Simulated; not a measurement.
Base system: AlRu in the CsCl type structure (space group Pm-3m, No. 221; a = 2.983 Å; relaxed with 0.1 eV smearing). Axes: x, y, z lie along the cube axes.

Computed with an electronic-structure code, r2SCAN, PAW, cutoff 500 eV, spin-orbit coupling left out.

A first run, uniaxial strain ε_yy = −1.44 %, gives secant values C11 ≈ 370 GPa and C12 ≈ 160 GPa from its stress. A second run applies biaxial strain +1.07 %, plane normal [001], relaxed out of plane.

Problem. What does linear elasticity predict for −ε⊥/ε∥ in the second run, and what does the run give?

Solution. Linear elasticity: 2 C12/C11 ≈ 0.86 with these rounded constants, whose rounding alone can shift the ratio by a few hundredths. The run gives 0.87, which agrees within that uncertainty.

No phonon test of stability was made. The final runs are not spin-polarised.
